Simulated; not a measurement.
**AgI: pressure series**

Take AgI in the zinc blende structure (space group F-43m, No. 216; a = 6.6283 Å) as the base.

Cell and atoms are relaxed at each pressure.

Level of theory: PBE (PAW, no SOC).

Notes on the quantities. enthalpy: H = E + PV relative to the base's energy; hole mass: degenerate bands, along [100].

```json
[
 {"case": "base", "electron mass": "0.18 mₑ (at Γ)", "enthalpy": "–", "band gap": "1.34 eV", "shortest interatomic distance": "2.870 Å", "hole mass": "0.22, 0.79, 0.79 mₑ (at Γ)"},
 {"case": "pressure −2 GPa", "electron mass": "0.19 mₑ (at Γ)", "enthalpy": "-0.48 eV/atom", "band gap": "1.36 eV", "shortest interatomic distance": "2.968 Å", "hole mass": "0.24, 0.94, 0.94 mₑ (at Γ)"},
 {"case": "pressure −1 GPa", "electron mass": "0.18 mₑ (at Γ)", "enthalpy": "-0.23 eV/atom", "band gap": "1.35 eV", "shortest interatomic distance": "2.911 Å", "hole mass": "0.23, 0.85, 0.85 mₑ (at Γ)"},
 {"case": "pressure 1.8 GPa", "electron mass": "0.17 mₑ (at Γ)", "enthalpy": "+0.40 eV/atom", "band gap": "1.34 eV", "shortest interatomic distance": "2.814 Å", "hole mass": "0.21, 0.72, 0.72 mₑ (at Γ)"},
 {"case": "pressure 4.2 GPa", "electron mass": "0.16 mₑ (at Γ)", "enthalpy": "+0.89 eV/atom", "band gap": "1.34 eV", "shortest interatomic distance": "2.760 Å", "hole mass": "0.20, 0.65, 0.65 mₑ (at Γ)"},
 {"case": "pressure 9 GPa", "electron mass": "0.15 mₑ (at Γ)", "enthalpy": "+1.82 eV/atom", "band gap": "1.35 eV", "shortest interatomic distance": "2.683 Å", "hole mass": "0.18, 0.56, 0.56 mₑ (at Γ)"},
 {"case": "pressure 18 GPa", "electron mass": "0.14 mₑ (at Γ)", "enthalpy": "+3.40 eV/atom", "band gap": "1.37 eV", "shortest interatomic distance": "2.592 Å", "hole mass": "0.17, 0.47, 0.47 mₑ (at Γ)"},
 {"case": "pressure 30 GPa", "electron mass": "0.14 mₑ (at Γ)", "enthalpy": "+5.32 eV/atom", "band gap": "1.39 eV", "shortest interatomic distance": "2.514 Å", "hole mass": "0.16, 0.40, 0.40 mₑ (at Γ)"},
 {"case": "pressure 45 GPa", "electron mass": "0.14 mₑ (at Γ)", "enthalpy": "+7.51 eV/atom", "band gap": "1.40 eV", "shortest interatomic distance": "2.446 Å", "hole mass": "0.16, 0.35, 0.35 mₑ (at Γ)"},
 {"case": "pressure 60 GPa", "electron mass": "0.14 mₑ (at Γ)", "enthalpy": "+9.55 eV/atom", "band gap": "1.39 eV", "shortest interatomic distance": "2.396 Å", "hole mass": "0.15, 0.31, 0.31 mₑ (at Γ)"}
]
```

Spin-orbit coupling, missing from the scalar runs, can matter with I. Load acts through the strain it causes; cell and atoms are relaxed under it. Effective masses come from finite differences of ±0.01 Å⁻¹. No phonon test of stability was made. Real AgI turns to a denser rock-salt phase well below 1 GPa; denser phases were not computed, so all the compressed cells here lie past the real transition and are hypothetical.
